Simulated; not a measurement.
The starting structures come from a database of crystals and need not be the phases stable at ambient conditions.

 Where the default PAW files enter, the runs use the earlier of the program's two default sets.

Input:

```xyz
4
Lattice="4.6112 0.0000 0.0000 -2.3056 7.6237 0.0000 2.3056 0.6973 3.9321" Properties=species:S:1:pos:R:3 pbc="T T T"
Mg     0.0000     4.1787     1.9628
Cd     2.3056     7.6125     0.0020
Te     2.3056     4.8161     0.4979
Te     4.6112     1.4174     2.4525
```

Space group of this cell: R3m. The cell is taken as given; by PBEsol its mean pressure is -0.9 GPa.

Level of theory: PBEsol (plane waves, PAW).

The current runs along the normal of the first two printed vectors; no spin-orbit coupling. Scaled by the factor s: all lengths (ions clamped). Meshes 8×8×8 and 8×4 across the current in all rows.

```tsv
s	mean pressure (GPa)	band gap (eV)
0.98	1.5	?
1.00	-0.9	1.20
1.02	-2.7	1.02
```

Take the slope of the band gap against ln s from the two given rows, extrapolate to s = 0.98, and say what the run there gives.

Slope = (1.02 − 1.20) / ln 1.02 = -9.09 eV. The line gives 1.20 + (-9.09) × ln 0.98 = 1.38 eV. The run gives 1.40 eV, which agrees with the line within the rounding of the printed gaps.
